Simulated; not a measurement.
A 47-atom cell of Ru vacancy + Pt on the Ru site in hcp Ru, charge 0, off equilibrium (a step of a relaxation). Computed with PBE, PAW (plane waves to 420 eV). 4×4×4 shifted k-points, no spin polarisation. The relaxation began from host sites. No random moves were made, so the site's symmetry is held.

```
47
Lattice="8.164 0.000 0.000 0.000 9.427 0.000 0.000 0.000 8.586" Properties=species:S:1:pos:R:3 pbc="T T T"
Pt     0.000     3.143     3.220
Ru     1.361     0.786     3.220
Ru     1.361     3.928     1.073
Ru     0.000     1.571     5.366
Ru     0.000     3.143     7.513
Ru     1.361     0.786     7.513
Ru     1.361     3.928     5.366
Ru     0.000     6.284     1.073
Ru     0.000     7.856     3.220
Ru     1.361     5.500     3.220
Ru     1.361     8.641     1.073
Ru     0.000     6.284     5.366
Ru     0.000     7.856     7.513
Ru     1.361     5.500     7.513
Ru     1.361     8.641     5.366
Ru     2.721     1.571     1.073
Ru     2.721     3.143     3.220
Ru     4.082     0.786     3.220
Ru     4.082     3.928     1.073
Ru     2.721     1.571     5.366
Ru     2.721     3.143     7.513
Ru     4.082     0.786     7.513
Ru     4.082     3.928     5.366
Ru     2.721     6.284     1.073
Ru     2.721     7.856     3.220
Ru     4.082     5.500     3.220
Ru     4.082     8.641     1.073
Ru     2.721     6.284     5.366
Ru     2.721     7.856     7.513
Ru     4.082     5.500     7.513
Ru     4.082     8.641     5.366
Ru     5.443     1.571     1.073
Ru     5.443     3.143     3.220
Ru     6.803     0.786     3.220
Ru     6.803     3.928     1.073
Ru     5.443     1.571     5.366
Ru     5.443     3.143     7.513
Ru     6.803     0.786     7.513
Ru     6.803     3.928     5.366
Ru     5.443     6.284     1.073
Ru     5.443     7.856     3.220
Ru     6.803     5.500     3.220
Ru     6.803     8.641     1.073
Ru     5.443     6.284     5.366
Ru     5.443     7.856     7.513
Ru     6.803     5.500     7.513
Ru     6.803     8.641     5.366
```

**Question.** Which atoms (counted from 1) feel the largest forces, and how much energy is released by the end of this relaxation?

**Answer.** 
```json
[
 {"atom": "Pt1", "Fx": "0.00", "Fy": "-0.58", "Fz": "-0.45", "size (eV/Å)": "0.73"},
 {"atom": "Ru7", "Fx": "0.15", "Fy": "0.12", "Fz": "0.58", "size (eV/Å)": "0.61"},
 {"atom": "Ru39", "Fx": "-0.15", "Fy": "0.12", "Fz": "0.58", "size (eV/Å)": "0.61"},
 {"atom": "Ru5", "Fx": "0.00", "Fy": "-0.54", "Fz": "-0.04", "size (eV/Å)": "0.54"},
 {"atom": "Ru38", "Fx": "0.50", "Fy": "0.19", "Fz": "-0.04", "size (eV/Å)": "0.54"},
 {"atom": "Ru6", "Fx": "-0.50", "Fy": "0.19", "Fz": "-0.04", "size (eV/Å)": "0.54"}
]
```
Relaxation lowers the energy by 0.13 eV.
